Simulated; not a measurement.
Electronic density of states of amorphous germanium selenide (Ge54Se108), density 4.32 g/cm³, on a 2×2×2 Γ-centred mesh with a Gaussian width of 0.1 eV; energies count from the Fermi level, whose place inside the gap is arbitrary. Cell and mesh are small, so fine structure isn't converged. Level of theory: PBE, scalar-relativistic without spin-orbit coupling, PAW (unnamed code default set, large-core Se) (plane waves to 420 eV). Sampling: a 2×2×2 Γ-centred mesh; Fermi-Dirac width 0.05 eV; no spin polarisation. At PBE the levels at both edges of the gap are localised (band-tail or defect states), and the nearest spread-out levels lie 0.9 eV apart at the zone centre.

A CHGNet melt-quench gave the starting glass, which DFT then relaxed. The hot cell started wider than the set density and was brought back towards it in steps. It is the lowest in DFT energy of 8 quenches. It is a model cell: composition and starting density were chosen by hand, and all elements were melted together. No dispersion term was used. Its density started from a set value of 4.32 and ended at 4.32 g/cm³. Cooling (nominally 43 K/ps over its main leg) ran many orders faster than in experiment, which tends to leave more defects and strain. One small periodic cell is one sample of the glass; other quenches scatter about these values. The volume was held where the preparation left it and the shape relaxed, at a PBE pressure of 1.2 GPa. Stress components on the final sampling reach 1.2 GPa.

| E - EF (eV) | states/(eV atom) |
|---|---|
| -12.00 | 0.23 |
| -11.90 | 0.24 |
| -11.80 | 0.17 |
| -11.70 | 0.11 |
| -11.60 | 0.07 |
| -11.50 | 0.01 |
| -11.40 | 0.00 |
| -11.30 | 0.00 |
| -11.20 | 0.00 |
| -11.10 | 0.00 |
| -11.00 | 0.00 |
| -10.90 | 0.00 |
| -10.80 | 0.00 |
| -10.70 | 0.00 |
| -10.60 | 0.00 |
| -10.50 | 0.00 |
| -10.40 | 0.00 |
| -10.30 | 0.00 |
| -10.20 | 0.00 |
| -10.10 | 0.00 |
| -10.00 | 0.00 |
| -9.90 | 0.00 |
| -9.80 | 0.00 |
| -9.70 | 0.00 |
| -9.60 | 0.02 |
| -9.50 | 0.06 |
| -9.40 | 0.04 |
| -9.30 | 0.06 |
| -9.20 | 0.14 |
| -9.10 | 0.16 |
| -9.00 | 0.19 |
| -8.90 | 0.27 |
| -8.80 | 0.34 |
| -8.70 | 0.34 |
| -8.60 | 0.39 |
| -8.50 | 0.41 |
| -8.40 | 0.34 |
| -8.30 | 0.29 |
| -8.20 | 0.28 |
| -8.10 | 0.33 |
| -8.00 | 0.37 |
| -7.90 | 0.32 |
| -7.80 | 0.29 |
| -7.70 | 0.33 |
| -7.60 | 0.34 |
| -7.50 | 0.28 |
| -7.40 | 0.22 |
| -7.30 | 0.19 |
| -7.20 | 0.26 |
| -7.10 | 0.27 |
| -7.00 | 0.12 |
| -6.90 | 0.02 |
| -6.80 | 0.00 |
| -6.70 | 0.00 |
| -6.60 | 0.00 |
| -6.50 | 0.00 |
| -6.40 | 0.00 |
| -6.30 | 0.00 |
| -6.20 | 0.00 |
| -6.10 | 0.00 |
| -6.00 | 0.00 |
| -5.90 | 0.00 |
| -5.80 | 0.00 |
| -5.70 | 0.04 |
| -5.60 | 0.11 |
| -5.50 | 0.20 |
| -5.40 | 0.33 |
| -5.30 | 0.44 |
| -5.20 | 0.51 |
| -5.10 | 0.57 |
| -5.00 | 0.60 |
| -4.90 | 0.60 |
| -4.80 | 0.59 |
| -4.70 | 0.63 |
| -4.60 | 0.65 |
| -4.50 | 0.63 |
| -4.40 | 0.60 |
| -4.30 | 0.59 |
| -4.20 | 0.58 |
| -4.10 | 0.61 |
| -4.00 | 0.62 |
| -3.90 | 0.62 |
| -3.80 | 0.66 |
| -3.70 | 0.68 |
| -3.60 | 0.67 |
| -3.50 | 0.67 |
| -3.40 | 0.74 |
| -3.30 | 0.81 |
| -3.20 | 0.80 |
| -3.10 | 0.79 |
| -3.00 | 0.78 |
| -2.90 | 0.77 |
| -2.80 | 0.70 |
| -2.70 | 0.60 |
| -2.60 | 0.57 |
| -2.50 | 0.60 |
| -2.40 | 0.60 |
| -2.30 | 0.63 |
| -2.20 | 0.66 |
| -2.10 | 0.67 |
| -2.00 | 0.70 |
| -1.90 | 0.76 |
| -1.80 | 0.83 |
| -1.70 | 0.87 |
| -1.60 | 0.80 |
| -1.50 | 0.78 |
| -1.40 | 0.79 |
| -1.30 | 0.74 |
| -1.20 | 0.75 |
| -1.10 | 0.77 |
| -1.00 | 0.73 |
| -0.90 | 0.65 |
| -0.80 | 0.56 |
| -0.70 | 0.46 |
| -0.60 | 0.37 |
| -0.50 | 0.29 |
| -0.40 | 0.23 |
| -0.30 | 0.19 |
| -0.20 | 0.09 |
| -0.10 | 0.01 |
| 0.00 | 0.00 |
| 0.10 | 0.01 |
| 0.20 | 0.08 |
| 0.30 | 0.14 |
| 0.40 | 0.13 |
| 0.50 | 0.21 |
| 0.60 | 0.32 |
| 0.70 | 0.38 |
| 0.80 | 0.41 |
| 0.90 | 0.43 |
| 1.00 | 0.48 |
| 1.10 | 0.51 |
| 1.20 | 0.53 |
| 1.30 | 0.54 |
| 1.40 | 0.53 |
| 1.50 | 0.48 |
| 1.60 | 0.41 |
| 1.70 | 0.37 |
| 1.80 | 0.32 |
| 1.90 | 0.33 |
| 2.00 | 0.35 |
| 2.10 | 0.37 |
| 2.20 | 0.42 |
| 2.30 | 0.45 |
| 2.40 | 0.44 |
| 2.50 | 0.47 |
| 2.60 | 0.54 |
| 2.70 | 0.55 |
| 2.80 | 0.54 |
| 2.90 | 0.57 |

The gap between localised states on this mesh is 0.42 eV; the broadening fills part of it in the curve.
